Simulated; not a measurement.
## A computed series for TiN: response to strain

Base system: TiN in the rock salt structure (space group Fm-3m, No. 225; relaxed with 0.1 eV smearing).

```cif
data_N4Ti4
_chemical_formula_sum 'N4 Ti4'
_space_group_name_H-M_alt 'Fm-3m'
_space_group_IT_number 225
_space_group_name_Hall '-F 4 2 3'
_cell_length_a 4.23392
_cell_length_b 4.23392
_cell_length_c 4.23392
_cell_angle_alpha 90.000
_cell_angle_beta 90.000
_cell_angle_gamma 90.000
loop_
_atom_site_label
_atom_site_type_symbol
_atom_site_symmetry_multiplicity
_atom_site_Wyckoff_symbol
_atom_site_fract_x
_atom_site_fract_y
_atom_site_fract_z
_atom_site_occupancy
N1 N 4 a 0.00000 0.00000 0.00000 1
Ti1 Ti 4 b 0.50000 0.50000 0.50000 1
```
(The calculation used a cell of 2 atoms; values per cell refer to that cell.)

Strains are applied to the cell and any free atomic positions relax.

Computed with r2SCAN, PAW, 500 eV (without spin-orbit coupling), earlier PAW set.

```json
[
 {"isotropic strain (%)": "-5.31", "pressure (GPa)": "67.9"},
 {"isotropic strain (%)": "-4.85", "pressure (GPa)": "60.0"},
 {"isotropic strain (%)": "-4.26", "pressure (GPa)": "50.6"},
 {"isotropic strain (%)": "-1.15", "pressure (GPa)": "?"},
 {"isotropic strain (%)": "0", "pressure (GPa)": "0.0"}
]
```

Problem. Fit P = P₀ − Bδ + Cδ² with δ = (1 + ε)³ − 1 to the rows shown and predict the withheld row.

Solution. Least squares on the printed values gives P₀ = 0.0 GPa, B = 257 GPa, C = 1280 GPa (largest residual 0.1 GPa); this predicts 10.2 GPa, and the run gives 11.0 GPa, 0.8 higher.

Stability against distortions was not tested. The final runs are not spin-polarised. An odd electron count without spin: TiN.
